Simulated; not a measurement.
Seebeck coefficient (μV/K, mean over directions) of p-type Li2S (Fm-3m) against carrier density, PBEsol, rigid bands run with an electronic-structure code. Computed gap 3.20 eV; densities at which minority carriers matter at this gap, or further valleys turn the trend, are left out. Conductivity mass 1.12 mₑ (harmonic mean over directions), N_v = 1.8e20 cm⁻³ at 300 K.

```csv
hole density,300 K,500 K
1e16 cm⁻³,[?],1115
1e17 cm⁻³,852,[?]
1e18 cm⁻³,654,718
3e18 cm⁻³,559,624
1e19 cm⁻³,456,520
3e19 cm⁻³,362,426
1e20 cm⁻³,261,324
3e20 cm⁻³,175,[?]
1e21 cm⁻³,95,143
```

Task: Fill in the missing entries.

Result: 
- 1e16 cm⁻³, 300 K: 1051
- 1e17 cm⁻³, 500 K: 917
- 3e20 cm⁻³, 500 K: 233

Rigid bands with a gap fixed in temperature, one relaxation time for all states, no polarons or phonon drag, and whether or not such doping can be reached. Spin-orbit coupling is left out; where it splits the top of the valence band, N_v and the p-type Seebeck coefficient come out somewhat high without it.

Formula and space group known from diffraction (Crystallography Open Database), not checked to be the room-temperature form: Li2S (Fm-3m).
